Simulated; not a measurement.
Cost against accuracy: vacuum between outermost atoms (Å) for the (101) slab of ZrS2 (cut from a parent of space group no. 164; 6 atoms in the cell)

```
CELL_PARAMETERS angstrom
      3.70098     0.00000     0.00000
     -1.85049     6.85256     0.00000
      0.00000     0.00000    19.24850
ATOMIC_POSITIONS crystal
  Zr 0.74215 0.98430 0.42661
  Zr 0.13277 0.76553 0.57339
  S  0.57630 0.65260 0.48954
  S  0.90801 0.31601 0.36367
  S  0.96691 0.43382 0.63633
  S  0.29862 0.09724 0.51046
```

Method of the run: PBE (plane waves, PAW).

Base settings: basis.ecutwfc = 420 eV; kpoints.mp_grid.grid = 6 6 1; hamiltonian.xc = pbe; hamiltonian.pseudopotentials = {kind: paw} (the program's default PAW files); scf.occupations.method = methfessel_paxton; scf.occupations.width = 0.1 eV; efield.axis = 3; efield.dipole_correction = true.

Misses are taken against the tightest run, 28.0, which need not be fully converged itself. The energy is the free energy per atom.

The count of work is k-points × plane waves × bands × iterations; it is no time, and leaves out set-up, grids and terms that scale otherwise. 

The starting cell comes from a database of computed structures (which also holds hypothetical and non-ambient phases and stackings), without a prior relaxation at this level. The slab is cut from that crystal, and its faces are unrelaxed. Its lattice was rescaled in the plane by a random factor within 2.5 % of one. Spin polarisation is off, though cut faces can carry moments; the slab shows no gap. In the base run, forces exceed 1 eV/Å.

The runs (vacuum between outermost atoms (Å)): 3.0 | 4.0 | 5.0 | 6.0 | 8.0 | 10.0 | 12.0 | 14.0 | 15.0 | 18.0 | 22.0 | 28.0.

Question: Which is the coarsest setting among those run that, with all tighter ones, holds the energy within 5 meV/atom of the reference, and what does it save?

Answer: 5.0, off by 3.6 meV/atom; it needs 0.27 of the reference's count of work.

Question: Which is the coarsest setting among those run that, with all tighter ones, holds the energy within 2 meV/atom of the reference, and what does it save?

Answer: 6.0, off by 1.6 meV/atom; it needs 0.34 of the reference's count of work.

Question: What does the step from 4.0 to 22.0 buy?

Answer: It takes the miss in the energy from 8.8 to 0.01 meV/atom, for 2.9 times the count of work.

| vacuum between outermost atoms (Å) | energy less reference (meV/atom) | largest difference in the force on any atom (eV/Å) | count of work / reference |
|---|---|---|---|
| 3.0 | 17.87 | 0.387 | 0.25 |
| 4.0 | 8.82 | 0.058 | 0.28 |
| 5.0 | 3.64 | 0.021 | 0.27 |
| 6.0 | 1.58 | 0.008 | 0.34 |
| 8.0 | 0.29 | 0.001 | 0.40 |
| 10.0 | 0.05 | 0.000 | 0.46 |
| 12.0 | 0.01 | 0.000 | 0.52 |
| 14.0 | 0.01 | 0.000 | 0.58 |
| 15.0 | 0.00 | 0.000 | 0.61 |
| 18.0 | 0.01 | 0.000 | 0.70 |
| 22.0 | 0.01 | 0.000 | 0.82 |
| 28.0 | 0.00 | 0.000 | 1.0 |

Keys are those of the program.
